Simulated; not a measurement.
# NiGe (0 1 0) on Si0.75Ge0.25, ordered (0 0 1), Sb on 1 of 2 substrate sites at each interface (film strained to the substrate, started from cuts of the bulks and a machine-learned relaxation; slabs Ge5Si15Sb2 and Ni12Ge12, which can lie off the formulas)

A periodic stack without vacuum, NiGe (0 1 0) on Si0.75Ge0.25, ordered (0 0 1), Sb on 1 of 2 substrate sites at each interface (film strained to the substrate, started from cuts of the bulks and a machine-learned relaxation; slabs Ge5Si15Sb2 and Ni12Ge12, which can lie off the formulas): substrate slab Ge5Si15Sb2, film Ni12Ge12, surface cells [[0, -1], [1, 0]] and [[1, 0], [0, 1]], film strained by -5.3 and +2.6 %, outermost planes Si/Si and GeNi/GeNi as cut, which need not be the usual terminations and can put a slab off its formula.

The start was prepared with a machine-learned potential, and the result is one local minimum, with the in-plane cell held and forces under 0.04 eV/Å; the film can end far from its bulk form.

The numbers are results of PBE (plane waves to 420 eV, PAW), not measurements. Spin–orbit coupling is left out; the runs are not spin-polarised. Its k-point mesh 5×5×1, Fermi–Dirac width 0.05 eV.

```
Quantity                                                                                   Result
--------------------------------------------------------------------------------  ---------------
interface area                                                                            30.6 Å²
period                                                                                    26.57 Å
heights between the nearest atoms of the two slabs at the two interfaces          1.44 and 1.42 Å
Ni–Sb contacts across the interfaces within 1.22 times the sum of covalent radii   4, mean 2.64 Å
Ge–Sb contacts across the interfaces within 1.22 times the sum of covalent radii   4, mean 3.01 Å
Ni–Si contacts across the interfaces within 1.22 times the sum of covalent radii   4, mean 2.44 Å
Ge–Si contacts across the interfaces within 1.22 times the sum of covalent radii   2, mean 2.63 Å
hole barrier (PBE)                                                                        0.23 eV
electron barrier (PBE)                                                                    0.15 eV
```

```
CELL_PARAMETERS angstrom
      5.53132    -0.00136     0.12518
     -0.00269     5.52986     0.17969
     -0.75957    -0.96779    26.54115
ATOMIC_POSITIONS crystal
  Ge 0.13507 0.11561 0.18996
  Si 0.64214 0.60220 0.19124
  Sb 0.90001 0.35522 0.02980
  Si 0.34821 0.85065 0.02152
  Ge 0.60790 0.07338 0.08473
  Si 0.15809 0.63387 0.08917
  Si 0.39239 0.36334 0.13762
  Si 0.88293 0.85126 0.13913
  Ge 0.14703 0.11817 0.39859
  Si 0.64092 0.60812 0.39904
  Si 0.89191 0.36590 0.24398
  Si 0.38745 0.85291 0.24129
  Ge 0.64156 0.10574 0.29435
  Si 0.14184 0.61427 0.29507
  Si 0.39470 0.36722 0.34564
  Si 0.89228 0.85528 0.34793
  Si 0.89564 0.36926 0.45143
  Si 0.39457 0.85791 0.45074
  Ge 0.68181 0.07831 0.50270
  Si 0.12809 0.63401 0.50276
  Sb 0.40731 0.36637 0.56081
  Si 0.89920 0.83468 0.56840
  Ni 0.13146 0.15123 0.69807
  Ni 0.13139 0.54587 0.63178
  Ni 0.64510 0.63452 0.62259
  Ni 0.61860 0.02373 0.69372
  Ge 0.93591 0.74570 0.69635
  Ge 0.32253 0.94659 0.62507
  Ge 0.85570 0.21882 0.62815
  Ge 0.44696 0.43966 0.69404
  Ni 0.12687 0.15169 0.82780
  Ni 0.14431 0.52566 0.76180
  Ni 0.64565 0.65112 0.76332
  Ni 0.63014 0.02699 0.82980
  Ge 0.95109 0.74385 0.82927
  Ge 0.33001 0.93193 0.76258
  Ge 0.82011 0.24238 0.76147
  Ge 0.44668 0.43149 0.82849
  Ni 0.15155 0.12381 0.96811
  Ni 0.15235 0.52294 0.89536
  Ni 0.64323 0.65238 0.89449
  Ni 0.62400 0.05017 0.96297
  Ge 0.93112 0.74202 0.96040
  Ge 0.32880 0.93958 0.89571
  Ge 0.83609 0.24250 0.89694
  Ge 0.43459 0.46870 0.96688
```
